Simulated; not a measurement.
Structures of equal composition on the (0001) surface of wurtzite GaN (Ga plane on top): 2x2 Si adatom at H3; 2x2 Si adatom at T4. The slabs share one bottom face, and each structure is named by its start. These are constructed structures in small cells; real faces may alloy, dewet or reconstruct in larger ones, and not all known structures of the face are among them. Slabs of about 14 Å with all that they carry, Fermi-Dirac smearing of 0.025 eV. Bottom of the slabs: H caps. Relaxed from the named starts with such symmetry as they have, on meshes of like density; energies extrapolated to zero smearing; no spin-orbit coupling, no U. Spin-polarised runs, if any, are marked in brackets, and their order is one that fits the cell; the others ran without spin. Where a second, spin-polarised start was run, the lower counts.

Host crystal: wurtzite GaN, with a band gap (PBE, scalar-relativistic without spin-orbit coupling).

Computed with PBE (plane waves to 420 eV, PAW).

Problem. Rank these by energy per 1x1 cell (lowest first), as PBE gives it.

Solution. 2x2 Si adatom at H3 (0.000 eV [spin, 1.0 μB a cell], gap 0.26 eV on the mesh), 2x2 Si adatom at T4 (0.075 eV [spin, 0.9 μB a cell], no gap over 0.04 eV on the mesh)
